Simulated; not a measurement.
**CaS: energy against strain**

CaS (rock salt, Fm-3m, 23.296 Å³/atom at rest, cube axes along x, y and z) under a strain ε along a cube axis (axis z), the other axes held. PBE in a plane-wave DFT program (PAW, default set), 420 eV, 10×10×10 Γ-centred mesh, Fermi-Dirac smearing 0.05 eV; ions are relaxed within the symmetry of each cell.

Here s stands for strain and y for E less E0.

| strain (%) | E less E0 (meV/atom) |
|---|---|
| -1.50 | 2.13 |
| -1.00 | 0.92 |
| -0.50 | 0.22 |
| 0.00 | 0.00 |
| 0.50 | 0.23 |
| 1.00 | 0.87 |
| 1.50 | 1.91 |
| 3.00 | ? |

Fit y against s with a parabola, and predict the withheld value at s = 3.00.

Least squares gives y = 0.000 - 0.0536·s + 0.8976·s². Residuals (row less fit): 0.030, -0.031, -0.031, 0.000, 0.032, 0.026, -0.029; standard error 0.037 (degrees of freedom: 4). Twice the quadratic coefficient over the volume, 2 × 0.8976 meV × 10⁴ × 0.1602 / 23.296 Å³, is the elastic constant C11 = 123 ± 2 GPa. At the withheld row, y = 0.000 - 0.0536 × 3.0 + 0.8976 × 3.0² = 7.918 meV/atom. The calculation gives 7.14 meV/atom, 0.778 meV/atom below the prediction (10.9 % of the range of y in the table). The row lies outside the fitted rows, so this is an extrapolation. From the scatter of the fitted rows alone, a prediction at this place has a standard error of 0.141 meV/atom, so the miss is 5.5 times that.

One order more, fitted to all 13 runs of the series, follows each within 0.01, so the miss is the next term of a smooth law. Rows are the converged runs of the series near zero and its far end; series whose fitted rows scatter by over a few per cent of the range, as at a crossing or softening among them, aren't shown in this form. Most that stay on the fit to the last digits aren't either.
